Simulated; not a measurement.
Impurities on the N site of metastable zinc-blende AlN. The bounds on chemical potentials count only the phases computed here; "not settled" covers levels within 0.1 eV of a band edge and carriers that are partly localised.

The numbers are results of PBE, PAW (plane waves to 420 eV), not measurements. Cell and caveats: 64-site cell; 2×2×2 shifted k-points; host gap 3.31 eV; only charges −1, 0 and +1 run, so levels of higher charges may be missing; charged states image-corrected; no spin–orbit coupling; finite-size errors of tenths of an eV; flagged in the runs: for some of the defects a doubtful potential alignment, a strain field that reaches the edge of the cell.

```json
[
 {"impurity": "Se", "neighbours in the neutral state (Å)": "Al 2.30, Al 2.30, Al 2.30, Al 2.30", "moment (μB)": "1.0", "E_f of the neutral state (eV; limit and bounding phases)": "3.68 (Al-rich, Al2Se3 (Cc))", "levels above the VBM (eV)": "shallow donor"},
 {"impurity": "Sb", "neighbours in the neutral state (Å)": "Al 2.35, Al 2.35, Al 2.35, Al 2.35", "moment (μB)": "not spin-polarised", "E_f of the neutral state (eV; limit and bounding phases)": "–", "levels above the VBM (eV)": "(+1/0) 1.25"},
 {"impurity": "As", "neighbours in the neutral state (Å)": "Al 2.24, Al 2.24, Al 2.24, Al 2.24", "moment (μB)": "not spin-polarised", "E_f of the neutral state (eV; limit and bounding phases)": "3.56 (Al-rich, zinc-blende AlAs)", "levels above the VBM (eV)": "(+1/0) 0.65"},
 {"impurity": "Si", "neighbours in the neutral state (Å)": "Al 2.24, Al 2.24, Al 2.24, Al 2.24", "moment (μB)": "1.0", "E_f of the neutral state (eV; limit and bounding phases)": "10.82 (N-rich, beta Si3N4)", "levels above the VBM (eV)": "(+1/0) 1.52; (0/−1) 2.18"},
 {"impurity": "O", "neighbours in the neutral state (Å)": "Al 1.99, Al 1.99, Al 1.99, Al 1.99", "moment (μB)": "1.0", "E_f of the neutral state (eV; limit and bounding phases)": "1.70 (Al-rich, corundum)", "levels above the VBM (eV)": "shallow donor"},
 {"impurity": "Ge", "neighbours in the neutral state (Å)": "Al 2.25, Al 2.25, Al 2.25, Al 2.25", "moment (μB)": "1.0", "E_f of the neutral state (eV; limit and bounding phases)": "8.34 (N-rich, Ge3N4 (P31c))", "levels above the VBM (eV)": "(+1/0) 1.58; (0/−1) 2.21"},
 {"impurity": "C", "neighbours in the neutral state (Å)": "Al 1.96, Al 1.96, Al 1.96, Al 1.97", "moment (μB)": "1.0", "E_f of the neutral state (eV; limit and bounding phases)": "2.34 (Al-rich, Al4C3 (R-3m))", "levels above the VBM (eV)": "(+1/0) 0.28; (0/−1) 1.04"}
]
```

Deep levels: Sb, As, Si, Ge, C. Shallow donors: Se, O. Shallow acceptors: none. No level in the gap: none. Not decided here: none.
